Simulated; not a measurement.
Base system: PbSe in the rock salt structure (space group Fm-3m, No. 225).

```xyz
2
Lattice="0.0000 3.0204 3.0204 3.0204 0.0000 3.0204 3.0204 3.0204 0.0000" Properties=species:S:1:pos:R:3 pbc="T T T"
Pb     0.0000     0.0000     0.0000
Se     3.0204     3.0204     3.0204
```

Cartesian axes are those of the cell as printed.

All numbers come from LDA, no SOC.

For the base:

- Volume per atom: 27.55 Å³
- Pressure: 0.0 GPa
- Band gap: zero

It is then changed as follows: compressive biaxial strain of 0.83 % in the plane normal to [111], as in epitaxy on a mismatched substrate; the out-of-plane cell vector and the atoms relax.

### Question
What does the calculation give for the energy relative to the base after the change?

### Answer
The energy increases by 0.9 meV/atom.

### Question
What does the calculation give for the volume per atom after the change?

### Answer
The volume per atom shrinks by 0.198 Å³, from 27.55 Å³ to 27.36 Å³.

### Question
What happens to the pressure?

### Answer
The pressure (mean of the normal stresses, compression positive) goes from zero to 0.4 GPa.

### Question
Predict the new band gap.

### Answer
The band gap stays zero.

The mesh was chosen for an insulator and is coarse for the gapless case. With Pb present, leaving out spin-orbit coupling can change the band edges. Whether these cells are dynamically stable was not tested. The final runs are not spin-polarised. Gaps under 0.05 eV, about the width of the smearing, are given as zero. A zero or small gap of PbSe can be the functional's error rather than a property of the material.
